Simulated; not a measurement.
Consider TlInTe$_{2}$ (space group I4/mcm, No. 140).

```cif
data_In4Te8Tl4
_chemical_formula_sum 'Tl4 In4 Te8'
_space_group_name_H-M_alt 'I4/mcm'
_space_group_IT_number 140
_space_group_name_Hall '-I 4 2c'
_cell_length_a 8.40294
_cell_length_b 8.40294
_cell_length_c 7.13258
_cell_angle_alpha 90.000
_cell_angle_beta 90.000
_cell_angle_gamma 90.000
loop_
_atom_site_label
_atom_site_type_symbol
_atom_site_symmetry_multiplicity
_atom_site_Wyckoff_symbol
_atom_site_fract_x
_atom_site_fract_y
_atom_site_fract_z
_atom_site_occupancy
Tl1 Tl 4 a 0.00000 0.00000 0.25000 1
In1 In 4 b 0.00000 0.50000 0.25000 1
Te1 Te 8 h 0.18461 0.31539 0.00000 1
```
(The calculation used a cell of 8 atoms; values per cell refer to that cell.)

Levels (PAW): PBEsol (420 eV, no SOC); r2SCAN (500 eV, scalar-relativistic without spin-orbit coupling); HSE06 (420 eV, spin-orbit coupling left out).

One geometry, relaxed with PBEsol, under each level:

```tsv
level	band gap	lowest conduction level above the VBM at special points	pressure
PBEsol	0.27 eV	Z 0.35 eV; Z₀ 0.35 eV; M 0.44 eV; X 1.04 eV	0.00 GPa
r2SCAN	0.61 eV	Z 0.74 eV; Z₀ 0.74 eV; M 0.87 eV; X 1.29 eV	1.93 GPa
HSE06	?	?	–
```

**Question.** Give the withheld HSE06 results.

**Answer.** 
- HSE06, band gap: 0.81 eV
- HSE06, lowest conduction level above the VBM at special points: Z 0.85 eV; Z₀ 0.85 eV; M 0.94 eV; Γ 2.15 eV

Single points use the geometry relaxed with PBEsol. Their cutoffs differ, which shifts pressures a little. HSE06 was sampled on its mesh, a few special points and the semilocal edge points, so its gap is an upper bound. With Te and Tl present, leaving out spin-orbit coupling can change the band edges. Stability against distortions was not tested. A zero or small gap of TlInTe2 can be the functional's error rather than a property of the material.
